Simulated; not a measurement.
The reference is AlFe in the CsCl type structure (space group Pm-3m, No. 221; a = 2.8747 Å; ferromagnetic).

Calculations: PBE (PAW; 420 eV plane waves; no spin-orbit coupling).

One change was made to it. Results:

```json
[
 {"quantity": "volume per atom", "base": "11.88 Å³", "after": "12.11 Å³"},
 {"quantity": "magnetic state", "base": "ferromagnetic", "after": "non-magnetic"},
 {"quantity": "largest site moment", "base": "0.73 μB", "after": "0.00 μB"}
]
```

### Question
Which of these changes matches the shifts?
A. Al → P
B. Al → B
C. Fe → Ni

### Answer
C, Fe → Ni. For comparison, the volume per atom in the other runs: Al → B gives 7.67 Å³; Al → P gives 10.77 Å³.

The magnetic state is the one reached from the starting moments; the real material's order can differ, and small cells can't hold many antiferromagnetic ones. Whether these cells are dynamically stable was not tested. As relaxed here, FeB and FeP are hypothetical phases, not in the database extracts checked. Starting moments died away, wholly or in part, for Fe → Ni and Al → B; another magnetic solution may exist. Spin-polarised in the final run: base and FeP; the other runs are not. An odd electron count without spin: AlNi and FeB.
